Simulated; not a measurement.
We consider antifluorite Na2Te, described by HSE06 (plane waves, PAW).

Settings: plane-wave cutoff 460 eV, 6×6×6 k mesh, Fermi–Dirac smearing 0.01 eV, scalar-relativistic PAW data made under PBE.

Cell (measured lattice):

```
CELL_PARAMETERS angstrom
      0.00000     3.65000     3.65000
      3.65000     0.00000     3.65000
      3.65000     3.65000     0.00000
ATOMIC_POSITIONS crystal
  Na 0.25000 0.25000 0.25000
  Na 0.75000 0.75000 0.75000
  Te 0.00000 0.00000 0.00000
```

### Question
Predict the band gap.

### Answer

band gap: 2.86 eV (on the SCF k mesh)

Note: cell and atoms aren't relaxed at this level.

Spin–orbit coupling is not included; with these elements it can move the gap by several tenths of an eV or more.

The result took about 90 core-seconds (a rough figure).
